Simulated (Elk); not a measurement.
```xyz
2
Lattice="3.1632 0.0000 0.0000 0.0000 3.1632 0.0000 0.0000 0.0000 3.1632" Properties=species:S:1:pos:R:3 pbc="T T T"
Ti     0.0000     0.0000     0.0500
Al     1.5816     1.5816     1.5816
```

Method of the run: PBEsol, all-electron FP-LAPW, Elk's shipped species files, LAPW+lo basis (Elk).

The set-up and first iterations of an Elk log for TiAl (P4mm, 2 atoms in the cell):

```
│ Elk code version 10.2.4 │

All units are atomic (Hartree, Bohr, etc.)

│ Ground-state run starting from atomic densities │

Lattice vectors :
   5.977515537       0.000000000       0.000000000
   0.000000000       5.977515537       0.000000000
   0.000000000       0.000000000       5.977515537

Unit cell volume      :    213.5807665
Brillouin zone volume :    1.161388347

Muffin-tin inner radius fraction :   0.1000000000E-01

Nuclei treated as point charges

Species :    1 (Ti)
 parameters loaded from : Ti.in
 name : titanium
 nuclear charge    :   -22.00000000
 electronic charge :    22.00000000
 atomic mass :    87256.20310
 muffin-tin radius :    2.400000000
 number of radial points in muffin-tin :    497
 atomic positions (lattice), magnetic fields (Cartesian) :
   1 :   0.00000000  0.00000000  0.00000000    0.00000000  0.00000000  0.00000000

Species :    2 (Al)
 parameters loaded from : Al.in
 name : aluminium
   [... lines left out ...]

Muffin-tin radius times maximum |G+k| :    7.500000000
 using average radius
Maximum |G+k| for APW functions       :    3.260869565
Maximum (1/2)|G+k|²                   :    5.316635161
Maximum |G| for potential and density :    16.00000000
 potential will be trimmed for |G| > 2 gkmax
Constant for pseudocharge density :   10
Radial integration step length :    4

G-vector grid sizes :     32    32    32
Number of G-vectors :    14771

Maximum angular momentum used for
 APW functions                      :    8
 outer part of muffin-tin           :    6
 inner part of muffin-tin           :    1

Total nuclear charge    :   -35.00000000
Total core charge       :    14.00000000
Total valence charge    :    21.00000000
Total excess charge     :    0.000000000
Total electronic charge :    35.00000000

Effective Wigner radius, rₛ :    1.133622601

Number of empty states         :    8
Total number of valence states :   19
Total number of core states    :   14

Total number of local-orbitals :   20

Exchange-correlation functional :     22     0     0
 PBEsol, Phys. Rev. Lett. 100, 136406 (2008)
 gradient requirement :    1
 generalised gradient approximation (GGA)

Smearing type :    3
 Fermi-Dirac
Smearing width :   0.3674930000E-02
Effective electronic temperature (K) :    1160.451112

Mixing type :    3
 Broyden mixing, J. Phys. A: Math. Gen. 17, L317 (1984)

Kohn-Sham potential initialised from atomic data
│ Self-consistent loop started │
│ Loop number : 1 │
 total energy                :     -1094.86985494
│ Loop number : 2 │
 total energy                :     -1094.92893609
RMS change in Kohn-Sham potential (target) :   0.5782721329     (  0.3700000000E-15)
Absolute change in total energy (target)   :   0.5908115002E-01 (  0.3700000000E-13)
│ Loop number : 3 │
 total energy                :     -1094.76218737
RMS change in Kohn-Sham potential (target) :   0.5300504876     (  0.3700000000E-15)
Absolute change in total energy (target)   :   0.1519784331     (  0.3700000000E-13)
│ Loop number : 4 │
 total energy                :     -1095.28567670
RMS change in Kohn-Sham potential (target) :   0.2113107723     (  0.3700000000E-15)
Absolute change in total energy (target)   :   0.4854947210     (  0.3700000000E-13)
│ Loop number : 5 │
 total energy                :     -1095.31555926
RMS change in Kohn-Sham potential (target) :   0.6616526401E-01 (  0.3700000000E-15)
Absolute change in total energy (target)   :   0.1512562417     (  0.3700000000E-13)
│ Loop number : 6 │
 total energy                :     -1095.29448633
RMS change in Kohn-Sham potential (target) :   0.1630228415E-01 (  0.3700000000E-15)
Absolute change in total energy (target)   :   0.1674112540E-01 (  0.3700000000E-13)
│ Loop number : 7 │
 total energy                :     -1095.28496055
RMS change in Kohn-Sham potential (target) :   0.8703937818E-03 (  0.3700000000E-15)
   [... lines left out ...]
```

Q: How does the run end?

A: The run ended unconverged after 200 iterations. The targets for the potential and the total energy are set below the rounding noise of double precision, so more iterations would not help. The total energy itself has settled to within its last printed digits. The log goes on:

```
Absolute change in total energy (target)   :   0.3274180926E-09 (  0.3700000000E-13)
│ Loop number : 134 │
 total energy                :     -1095.28032317
   [... lines left out ...]
RMS change in Kohn-Sham potential (target) :   0.8441524455E-09 (  0.3700000000E-15)
Absolute change in total energy (target)   :   0.2164142643E-08 (  0.3700000000E-13)
│ Loop number : 198 │
 total energy                :     -1095.28032318
RMS change in Kohn-Sham potential (target) :   0.1130702006E-08 (  0.3700000000E-15)
Absolute change in total energy (target)   :   0.2650267561E-08 (  0.3700000000E-13)
│ Loop number : 199 │
 total energy                :     -1095.28032318
RMS change in Kohn-Sham potential (target) :   0.8528490833E-09 (  0.3700000000E-15)
Absolute change in total energy (target)   :   0.4308731150E-09 (  0.3700000000E-13)
│ Loop number : 200 │
Reached self-consistent loops maximum

Energies :
 Fermi                       :     0.311851722850
 total energy                :     -1095.28032317

Density of states at Fermi energy :    64.93424383
 (states/Hartree/unit cell)

Estimated indirect band gap :   0.6021423634E-02
 from k-point     20 to k-point     11
Estimated direct band gap   :   0.2117473509E-01
 at k-point     27

Charges :
 core                        :    14.00000000
 valence                     :    21.00000000
 interstitial                :    3.292434915
 muffin-tins (core leakage)
  species :    1 (Ti)
   atom    1                 :    20.41010313     (  0.5336637798E-09)
  species :    2 (Al)
   atom    1                 :    11.29746196     (  0.4837061759E-03)
 total in muffin-tins        :    31.70756508
 total calculated charge     :    34.99550968
 total charge                :    35.00000000
 error                       :   0.4490316337E-02

│ Self-consistent loop stopped │
```

The starting cell comes from a database of computed structures (which also holds hypothetical and non-ambient phases and stackings), without a prior relaxation at this level. Its lattice was rescaled by up to half a per cent. One atom was moved a little off its site on purpose. Values depend on the basis (sphere radii, cutoffs, local orbitals), which need not be converged. The run was spin-unpolarised, and with an odd number of electrons in the cell this is a metal: the band gaps that the log estimates are only spacings between levels on the coarse k-mesh.

The run was DFT, PBEsol, all-electron FP-LAPW, Elk's shipped species files, LAPW+lo basis. Main settings of its input:

```
setting           value
--------  -------------
xctype               22
rgkmax              7.5
stype                 3
swidth    0.00367493 Ha
ngridk            5 5 5
gmaxvr        16 1/bohr
nxoapwlo              1
epspot       3.7e-16 Ha
epsengy      3.7e-14 Ha
```
